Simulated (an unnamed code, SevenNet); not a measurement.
# How well does each level of theory give the lattice constant a of L1₂ (Cu3Au-type) Cu₃Au?

Reference value: 3.75 Å (measured, temperature not stated, no zero-point or thermal correction; as tabulated in Nepal et al. (2019), arXiv:1905.09348).

```json
[
 {"level (code)": "SevenNet-l3i5 (SevenNet)", "value (Å)": "3.773", "difference (%)": "+0.61"},
 {"level (code)": "LDA (unnamed code)", "value (Å)": "3.671", "difference (%)": "-2.11"},
 {"level (code)": "PBE (unnamed code)", "value (Å)": "3.780", "difference (%)": "+0.80"},
 {"level (code)": "PBE-D3(BJ) (unnamed code)", "value (Å)": "3.719", "difference (%)": "-0.83"},
 {"level (code)": "PBE0 (unnamed code)", "value (Å)": "3.774", "difference (%)": "+0.64"}
]
```

The reference's temperature isn't stated, so close values are not ranked against it. Off by more than 1.25 % (a bound picked here): LDA (-2.11 %).

The reference has no zero-point or thermal correction, while the calculations are for a static lattice, so the differences are not the levels' errors alone. A static lattice is as a rule a little smaller than the measured one.  Density-functional levels without +SOC have no spin–orbit coupling. The PBE0 run has no spin polarisation, which suits Cu₃Au, a non-magnetic metal. Cutoffs and k meshes differ between the levels. The unnamed code's density-functional and Hartree–Fock values are scalar-relativistic unless marked +SOC, with PAW data made under PBE.

Machine-learned potentials (SevenNet-l3i5) are trained on DFT data, which may include these solids.

Differences are worked out from the printed values.

The unnamed code is an electronic-structure program.
